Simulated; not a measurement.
Partial pair distribution functions of a relaxed model of amorphous Si22O22C11N11H8, broadened by 0.06 Å; density 2.19 g/cm³. The numbers are results of PBE, scalar-relativistic without spin-orbit coupling (plane waves to 420 eV, PAW), not measurements. In the spin-polarised cell the level spacing at the Fermi energy can part levels of unlike spin.

It comes from a melt-quench run on a machine-learned potential (CHGNet), relaxed afterwards by DFT. O and N atoms were pushed apart under 1.9 Å during the dynamics, to hinder bonds among them. The hot cell started wider than the set density and was brought back towards it in steps. It is the lowest in DFT energy of 2 quenches. It is a model cell: composition and starting density were chosen by hand, and all elements were melted together. No dispersion term was used. Its density started from a set value of 2.20 and ended at 2.19 g/cm³. Cooling (nominally 470 K/ps over its main leg) ran many orders faster than in experiment, which tends to leave more defects and strain. Values belong to this one cell and scatter from quench to quench. Volume and shape were free in the relaxation.

| r (Å) | g Si-O | g Si-N | g Si-Si | g O-O |
|---|---|---|---|---|
| 1.40 | 0.01 | 0.00 | 0.00 | 0.00 |
| 1.50 | 0.98 | 0.01 | 0.00 | 0.00 |
| 1.60 | 10.49 | 1.03 | 0.00 | 0.00 |
| 1.70 | 10.53 | 9.46 | 0.00 | 0.00 |
| 1.80 | 1.08 | 10.50 | 0.00 | 0.00 |
| 1.90 | 0.01 | 2.20 | 0.00 | 0.00 |
| 2.00 | 0.00 | 0.14 | 0.00 | 0.00 |
| 2.10 | 0.00 | 0.00 | 0.00 | 0.00 |
| 2.20 | 0.00 | 0.00 | 0.02 | 0.00 |
| 2.30 | 0.00 | 0.00 | 0.43 | 0.11 |
| 2.40 | 0.00 | 0.00 | 1.52 | 0.62 |
| 2.50 | 0.00 | 0.00 | 1.05 | 1.84 |
| 2.60 | 0.03 | 0.19 | 0.45 | 4.71 |
| 2.70 | 0.23 | 0.80 | 0.26 | 4.89 |
| 2.80 | 0.56 | 0.33 | 0.84 | 1.72 |
| 2.90 | 0.65 | 0.63 | 1.68 | 0.24 |
| 3.00 | 0.73 | 0.81 | 2.63 | 0.63 |
| 3.10 | 0.80 | 0.97 | 2.69 | 0.92 |
| 3.20 | 0.65 | 1.07 | 2.33 | 1.16 |
| 3.30 | 0.63 | 0.52 | 1.27 | 0.82 |
| 3.40 | 1.22 | 0.59 | 0.16 | 0.56 |
| 3.50 | 1.39 | 0.83 | 0.07 | 0.84 |
| 3.60 | 1.25 | 1.01 | 0.27 | 0.76 |
| 3.70 | 1.16 | 1.26 | 0.36 | 0.45 |
| 3.80 | 0.83 | 1.66 | 0.59 | 0.53 |
| 3.90 | 0.99 | 1.42 | 0.50 | 0.54 |
| 4.00 | 1.47 | 1.12 | 0.95 | 0.80 |
| 4.10 | 1.33 | 1.05 | 1.29 | 0.74 |
| 4.20 | 1.46 | 1.02 | 0.75 | 0.81 |
| 4.30 | 1.27 | 0.83 | 0.49 | 0.87 |
| 4.40 | 1.08 | 1.39 | 1.17 | 1.06 |
| 4.50 | 1.08 | 1.48 | 1.41 | 1.02 |
| 4.60 | 1.14 | 1.09 | 1.10 | 1.73 |
| 4.70 | 1.11 | 1.26 | 1.03 | 1.44 |
| 4.80 | 0.83 | 1.03 | 1.21 | 1.17 |

Within 1.92 Å each Si has 1.82 O neighbours on average.
